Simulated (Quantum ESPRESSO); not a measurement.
Input and output of a self-consistent single point for Zn2Ni3O8 (C2/m, 13 atoms in the cell) (Quantum ESPRESSO)

Method: PBEsol, PSlibrary PAW (PBE) pseudopotentials (plane waves; Quantum ESPRESSO 7.5).

The input file:

```fortran
&control
  calculation = 'scf',
  prefix = 'Zn2Ni3O8',
  outdir = './out',
  pseudo_dir = './',
  tprnfor = .true.,
  tstress = .true.,
/
&system
  ibrav = 0,
  nat = 13,
  ntyp = 3,
  ecutwfc = 55,
  ecutrho = 330,
  occupations = 'smearing',
  smearing = 'gauss',
  degauss = 0.0036749,
  input_dft = 'pbesol',
/
&electrons
  conv_thr = 1.0d-10,
  mixing_beta = 0.7,
/
ATOMIC_SPECIES
Zn    65.3800  Zn.pbe-dn-kjpaw_psl.1.0.0.UPF
Ni    58.6934  Ni.pbe-n-kjpaw_psl.1.0.0.UPF
O     15.9990  O.pbe-n-kjpaw_psl.0.1.UPF
ATOMIC_POSITIONS crystal
Zn    0.70941000    0.70941000    0.62406000
Zn    0.29059000    0.29059000    0.37594000
Ni    0.00000000    0.00000000    0.50000000
Ni    0.25161000    0.74839000    0.00000000
Ni    0.74839000    0.25161000    0.00000000
O     0.39034000    0.39034000    0.07137000
O     0.60966000    0.60966000    0.92863000
O     0.89873000    0.89873000    0.11406000
O     0.10127000    0.10127000    0.88594000
O     0.88782000    0.33852000    0.37687000
O     0.11218000    0.66148000    0.62313000
O     0.66148000    0.11218000    0.62313000
O     0.33852000    0.88782000    0.37687000
K_POINTS automatic
5 5 5  1 1 1
CELL_PARAMETERS angstrom
   4.91508000    -2.82509000     0.00000000
   4.91508000     2.82509000     0.00000000
  -1.24220700     0.00000000     4.67716200
```

The program printed (abridged):

```
     file Zn.pbe-dn-kjpaw_psl.1.0.0.UPF: wavefunction(s)  4S 3D renormalized
     file Ni.pbe-n-kjpaw_psl.1.0.0.UPF: wavefunction(s)  4S 3D renormalized
     file O.pbe-n-kjpaw_psl.0.1.UPF: wavefunction(s)  2P renormalized

     Message from routine setup:
     using ibrav=0 with symmetry is DISCOURAGED, use correct ibrav instead
     G-vector sticks info
     --------------------
     sticks:   dense  smooth     PW     G-vecs:    dense   smooth      PW
     Sum        2587    1735    511                88713    48327    7637

     bravais-lattice index     =            0
     lattice parameter (alat)  =      10.7131  a.u.
     unit-cell volume          =     876.5403 (a.u.)^3
     number of atoms/cell      =           13
     number of atomic types    =            3
     number of electrons       =       102.00
     number of Kohn-Sham states=           61
     kinetic-energy cutoff     =      55.0000  Ry
     charge density cutoff     =     330.0000  Ry
     scf convergence threshold =      1.0E-10
     mixing beta               =       0.7000
     number of iterations used =            8  plain     mixing
     Exchange-correlation= PBESOL
                           (   1   4  10   8   0   0   0)

     crystal axes: (cart. coord. in units of alat)
               a(1) = (   0.866989  -0.498328   0.000000 )
               a(2) = (   0.866989   0.498328   0.000000 )
               a(3) = (  -0.219117   0.000000   0.825021 )

     reciprocal axes: (cart. coord. in units 2 pi/alat)
               b(1) = (  0.576709 -1.003356  0.153168 )
               b(2) = (  0.576709  1.003356  0.153168 )
               b(3) = ( -0.000000  0.000000  1.212090 )

     ./Zn.pbe-dn-kjpaw_psl.1.0.0.UPF
     Pseudo is Projector augmented-wave + core cor, Zval = 12.0
     Shape of augmentation charge: PSQ
     Using radial grid of 1201 points,  6 beta functions with:
     Q(r) pseudized with 0 coefficients

   [... lines left out ...]
         6        O      tau(   6) = (   0.6612023   0.0000000   0.0588818  )
         7        O      tau(   7) = (   0.8536577   0.0000000   0.7661397  )
         8        O      tau(   8) = (   1.5333850   0.0000000   0.0941019  )
         9        O      tau(   9) = (  -0.0185250   0.0000000   0.7309195  )
        10        O      tau(  10) = (   0.9806441  -0.2737315   0.3109258  )
        11        O      tau(  11) = (   0.5342159   0.2737315   0.5140956  )
        12        O      tau(  12) = (   0.5342159  -0.2737315   0.5140956  )
        13        O      tau(  13) = (   0.9806441   0.2737315   0.3109258  )

     number of k points=    39  Gaussian smearing, width (Ry)=  0.0037
                       cart. coord. in units 2pi/alat
        k(    1) = (   0.1153418   0.0000000   0.1518426), wk =   0.0320000
        k(    2) = (   0.1153418   0.0000000   0.3942605), wk =   0.0320000
        k(    3) = (   0.1153418   0.0000000  -0.5754112), wk =   0.0320000
   [... 36 lines left out ...]

     Dense  grid:    88713 G-vectors     FFT dimensions: (  64,  64,  54)

     Smooth grid:    48327 G-vectors     FFT dimensions: (  54,  54,  45)

     Initial potential from superposition of free atoms

     starting charge     101.9921, renormalised to     102.0000
     Self-consistent Calculation

     iteration #  1     ecut=    55.00 Ry     beta= 0.70
     Davidson diagonalization with overlap
     ethr =  1.00E-02,  avg # of iterations =  2.6

     total energy              =   -1358.44420460 Ry
     estimated scf accuracy    <       3.09203352 Ry

     iteration #  2     ecut=    55.00 Ry     beta= 0.70
     Davidson diagonalization with overlap
     ethr =  3.03E-03,  avg # of iterations =  3.7

     total energy              =   -1357.69134832 Ry
     estimated scf accuracy    <      31.08362961 Ry

     iteration #  3     ecut=    55.00 Ry     beta= 0.70
     Davidson diagonalization with overlap
     ethr =  3.03E-03,  avg # of iterations =  2.0

     total energy              =   -1359.93345203 Ry
     estimated scf accuracy    <       4.22444377 Ry

   [... 11 blocks of this kind left out ...]

     iteration # 15     ecut=    55.00 Ry     beta= 0.70
     Davidson diagonalization with overlap
     ethr =  5.91E-12,  avg # of iterations =  3.4

     total energy              =   -1360.49028175 Ry
     estimated scf accuracy    <          7.5E-10 Ry

     iteration # 16     ecut=    55.00 Ry     beta= 0.70
     Davidson diagonalization with overlap
     ethr =  7.32E-13,  avg # of iterations =  3.3
     End of self-consistent calculation

          k = 0.1153 0.0000 0.1518 (  6062 PWs)   bands (ev):

   -11.8477 -10.2895 -10.1883  -9.9702  -9.9644  -9.8570  -9.6902  -9.4435
     0.5974   0.9499   1.4184   1.4390   1.5507   1.7526   1.7568   2.0613
     2.2042   2.2461   2.4614   2.5741   2.5976   2.6996   2.8881   2.9060
     2.9191   3.1991   3.2003   3.3661   3.5748   3.5948   3.9068   3.9815
     4.2103   4.8078   4.8217   5.0960   5.1199   5.4025   5.5411   5.6461
     5.8773   6.0983   6.1038   6.2651   6.4969   6.5344   6.7445   6.8046
     7.1862   7.4454   7.5648   8.4995   8.7824   8.7837   9.1774   9.2738
     9.5533  12.1512  14.5030  16.9571  17.1293

          k = 0.1153 0.0000 0.3943 (  6043 PWs)   bands (ev):

   -11.5923 -10.6773 -10.2049 -10.0157  -9.9483  -9.7979  -9.6227  -9.4469
     0.7241   1.0432   1.1235   1.5450   1.7687   1.7727   1.8780   2.0466
     2.0552   2.2657   2.4677   2.4772   2.5875   2.6109   2.7966   2.8614
     3.0041   3.0347   3.1071   3.3125   3.5951   3.6449   3.7720   4.3659
     4.3856   4.7117   4.8538   5.1151   5.2656   5.3371   5.5021   5.7670
     5.8649   6.0720   6.1014   6.1052   6.3932   6.6237   6.8701   6.9166
     7.0915   7.3677   7.5318   8.5256   8.6700   8.7090   9.0206   9.3321
     9.4977  13.0105  14.5126  16.2849  17.3960

   [... 37 blocks of this kind left out ...]

     the Fermi energy is     7.9644 ev

!    total energy              =   -1360.49028175 Ry
     estimated scf accuracy    <          1.9E-11 Ry
     smearing contrib. (-TS)   =      -0.00000000 Ry
     internal energy E=F+TS    =   -1360.49028175 Ry

     The total energy is F=E-TS. E is the sum of the following terms:
     one-electron contribution =    -276.85690550 Ry
     hartree contribution      =     244.76270468 Ry
     xc contribution           =    -275.15572335 Ry
     ewald contribution        =    -545.13748547 Ry
     one-center paw contrib.   =    -508.10287211 Ry

     convergence has been achieved in  16 iterations

     Forces acting on atoms (cartesian axes, Ry/au):

     atom    1 type  1   force =    -0.00103144    0.00000000   -0.00267591
     atom    2 type  1   force =     0.00103144    0.00000000    0.00267591
     atom    3 type  2   force =     0.00000000    0.00000000    0.00000000
     atom    4 type  2   force =     0.00000000    0.00150314    0.00000000
     atom    5 type  2   force =    -0.00000000   -0.00150314   -0.00000000
     atom    6 type  3   force =     0.00384470    0.00000000    0.00354113
     atom    7 type  3   force =    -0.00384470    0.00000000   -0.00354113
     atom    8 type  3   force =     0.01416013    0.00000000   -0.00011365
     atom    9 type  3   force =    -0.01416013    0.00000000    0.00011365
     atom   10 type  3   force =    -0.00005028   -0.00285500   -0.00210961
     atom   11 type  3   force =     0.00005028    0.00285500    0.00210961
     atom   12 type  3   force =     0.00005028   -0.00285500    0.00210961
     atom   13 type  3   force =    -0.00005028    0.00285500   -0.00210961

     Total force =     0.022958     Total SCF correction =     0.000010

          total   stress  (Ry/bohr**3)                   (kbar)     P=      -61.73
  -0.00047857   0.00000000   0.00001647          -70.40        0.00        2.42
   0.00000000  -0.00042476   0.00000000            0.00      -62.48        0.00
   0.00001647   0.00000000  -0.00035557            2.42        0.00      -52.31

   JOB DONE.
```

The run converged in 16 iterations.

The starting cell comes from a database of computed structures (which also holds hypothetical and non-ambient phases and stackings), without a prior relaxation at this level. With a pressure of about -6 GPa the cell is away from its equilibrium volume at this level. The off-diagonal (shear) term of the printed stress is not reliable, owing to a known fault in shear stresses with PAW here.

Cost on one core of a shared machine: roughly 10 min.
